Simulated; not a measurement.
Starting structure for the (111)A surface of zinc-blende GaP, from a spin-polarised start, Ga-terminated, 2x2 with 3 OH on 4 top atoms (bottom of the slab: 3 H on 4 bottom sites).

```yaml
crystal:
  lattice:
    - [7.78845, 0.00000, 0.00000]
    - [-3.89423, 6.74500, 0.00000]
    - [0.00000, 0.00000, 30.50000]
  atoms:
    - { symbol: P, position: [0.00000, 0.00000, 0.31387] }
    - { symbol: P, position: [0.50000, 0.00000, 0.31387] }
    - { symbol: P, position: [0.00000, 0.50000, 0.31387] }
    - { symbol: P, position: [0.50000, 0.50000, 0.31387] }
    - { symbol: Ga, position: [0.33333, 0.16667, 0.33994] }
    - { symbol: Ga, position: [0.83333, 0.16667, 0.33994] }
    - { symbol: Ga, position: [0.33333, 0.66667, 0.33994] }
    - { symbol: Ga, position: [0.83333, 0.66667, 0.33994] }
    - { symbol: P, position: [0.33333, 0.16667, 0.41812] }
    - { symbol: P, position: [0.83333, 0.16667, 0.41812] }
    - { symbol: P, position: [0.33333, 0.66667, 0.41812] }
    - { symbol: P, position: [0.83333, 0.66667, 0.41812] }
    - { symbol: Ga, position: [0.16667, 0.33333, 0.44418] }
    - { symbol: Ga, position: [0.66667, 0.33333, 0.44418] }
    - { symbol: Ga, position: [0.16667, 0.83333, 0.44418] }
    - { symbol: Ga, position: [0.66667, 0.83333, 0.44418] }
    - { symbol: P, position: [0.16667, 0.33333, 0.52237] }
    - { symbol: P, position: [0.66667, 0.33333, 0.52237] }
    - { symbol: P, position: [0.16667, 0.83333, 0.52237] }
    - { symbol: P, position: [0.66667, 0.83333, 0.52237] }
    - { symbol: Ga, position: [0.00000, 0.00000, 0.54843] }
    - { symbol: Ga, position: [0.50000, 0.00000, 0.54843] }
    - { symbol: Ga, position: [0.00000, 0.50000, 0.54843] }
    - { symbol: Ga, position: [0.50000, 0.50000, 0.54843] }
    - { symbol: P, position: [0.00000, 0.00000, 0.62662] }
    - { symbol: P, position: [0.50000, 0.00000, 0.62662] }
    - { symbol: P, position: [0.00000, 0.50000, 0.62662] }
    - { symbol: P, position: [0.50000, 0.50000, 0.62662] }
    - { symbol: Ga, position: [0.33333, 0.16667, 0.65268] }
    - { symbol: Ga, position: [0.83333, 0.16667, 0.65268] }
    - { symbol: Ga, position: [0.33333, 0.66667, 0.65268] }
    - { symbol: Ga, position: [0.83333, 0.66667, 0.65268] }
    - { symbol: H, position: [0.00000, 0.00000, 0.26666] }
    - { symbol: H, position: [0.50000, 0.00000, 0.26666] }
    - { symbol: H, position: [0.00000, 0.50000, 0.26666] }
    - { symbol: O, position: [0.33333, 0.16667, 0.71432] }
    - { symbol: H, position: [0.43348, 0.16667, 0.73334] }
    - { symbol: O, position: [0.83333, 0.16667, 0.71432] }
    - { symbol: H, position: [0.93348, 0.16667, 0.73334] }
    - { symbol: O, position: [0.33333, 0.66667, 0.71432] }
    - { symbol: H, position: [0.43348, 0.66667, 0.73334] }
```

Level of theory: PBE (plane waves to 420 eV, PAW).

Slab: 41 atoms, 14.2 Å thick at the start with caps and adatoms; k 3x3x1, smearing 0.025 eV, dipole-corrected; 8 atoms held, the rest relaxed; no symmetry held; spin-polarised from one start with parallel moments (other orders not tried), no spin-orbit, no U. Held atoms (counted from 1): 9, 10, 11, 12, 13, 14, 15, 16.

Problem. Which atoms move most when this structure relaxes, how far, and what energy is gained?

Solution. the energy falls by 1.35 eV. The run ends with a moment of 0.0 μB a cell. It is one candidate, not shown to be the stable structure of the face. Moves over a fifth of the largest (Å, atoms counted from 1):

| atom | Δx | Δy | Δz |
|---|---|---|---|
| H41 | -0.48 | 0.71 | -0.16 |
| H39 | -0.54 | 0.25 | -0.06 |
| O38 | -0.43 | -0.19 | -0.03 |
| Ga32 | -0.01 | 0.00 | -0.46 |
| P4 | 0.00 | 0.00 | -0.29 |
| H37 | 0.17 | -0.06 | -0.23 |

Path of the relaxation:

```json
[
 {"step": "1", "E − E_final (eV)": "1.353"},
 {"step": "3", "E − E_final (eV)": "0.084"},
 {"step": "6", "E − E_final (eV)": "0.018"},
 {"step": "8", "E − E_final (eV)": "0.011"},
 {"step": "11", "E − E_final (eV)": "0.006"},
 {"step": "13", "E − E_final (eV)": "0.003"},
 {"step": "16", "E − E_final (eV)": "0.000"},
 {"step": "18", "E − E_final (eV)": "0.000"}
]
```
